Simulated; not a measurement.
Results of r²SCAN0 (PAW) for spinel ZnAl2O4.

Run with plane-wave cutoff 520 eV, 6×6×6 k mesh, Fermi–Dirac smearing 0.01 eV, scalar-relativistic PAW data made under PBE.

Cell (measured lattice):

```
Al2ZnO4
1.0
    0.00000     4.04415     4.04415
    4.04415     0.00000     4.04415
    4.04415     4.04415     0.00000
Al Zn O
4 2 8
Direct
  0.62500   0.12500   0.62500
  0.12500   0.62500   0.62500
  0.62500   0.62500   0.12500
  0.62500   0.62500   0.62500
  0.00000   0.00000   0.00000
  0.25000   0.25000   0.25000
  0.38946   0.83162   0.38946
  0.41838   0.86054   0.86054
  0.38946   0.38946   0.83162
  0.86054   0.41838   0.86054
  0.38946   0.38946   0.38946
  0.86054   0.86054   0.86054
  0.83162   0.38946   0.38946
  0.86054   0.86054   0.41838
```

Task: Give the computed band gap.

Result: 
band gap: 7.13 eV (direct)

Note: cell and atoms aren't relaxed at this level (largest force component 0.02 eV/Å, pressure -4.7 GPa).

Computed values are for the static lattice.
